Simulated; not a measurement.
Cubic perovskite BaZrO₃: properties by level of theory

Reference values: lattice constant a 4.191 Å (measured, temperature not stated, not corrected to a static lattice; as tabulated in Evaestov et al. (2010), arXiv:1010.1170); band gap 5.3 eV (measured, temperature not stated, no zero-point or thermal correction, first of three measured values (5.3, 4.86, 4.8), measured values range from 4.8 to 5.3; as tabulated in Lindman et al. (2015), arXiv:1503.06612); formation enthalpy -3.689 eV/atom (measured, 298 K, no zero-point or thermal correction, our sources range from -3.689 to -3.667; as tabulated in Friedrich et al. (2018), arXiv:1811.08952).

```tsv
level (code)	lattice constant a (Å)	cohesive energy (eV/atom)	band gap (eV)	enthalpy of formation (eV/atom)
PBE-D4	4.207	6.97	3.21	-3.403
rVV10	4.239	7.02	3.18	___
r²SCAN	4.205	6.85	3.76	-3.599
```

Task: What belongs in the gaps?

Result: 
- rVV10, enthalpy of formation (eV/atom): -3.532

Differences from the reference values (errors of the level alone only where the reference is corrected to a static lattice):

```tsv
level	lattice constant a (%)	band gap (eV)	formation enthalpy (eV/atom)
PBE-D4	+0.38	-2.09	+0.286
rVV10	+1.15	-2.12	+0.157
r²SCAN	+0.33	-1.54	+0.090
```

Nearest: lattice constant a, not ranked (reference at room or unstated temperature); band gap, r²SCAN; formation enthalpy, r²SCAN.

Computed values are for a static lattice. Spin–orbit coupling is included only where a level's name says +SOC; with heavier elements it mostly lowers gaps and can invert bands.  Band gaps are at the level's own relaxed cell, but r²SCAN's is at the measured cell. Cutoffs differ between the levels. The program's density-functional and Hartree–Fock values are scalar-relativistic unless marked +SOC, with PAW data made under PBE.

Caveats: a distance lies near a switch of the dispersion term, which can move the cell (PBE-D4). The program's density-functional and Hartree–Fock values are scalar-relativistic unless marked +SOC, with PAW data made under PBE.

Differences are worked out from the printed values.

Free atoms are spin-polarised, in the lowest state found; at levels without +SOC their spin–orbit coupling is left out.

The computed numbers hold no vibrational or temperature effects.
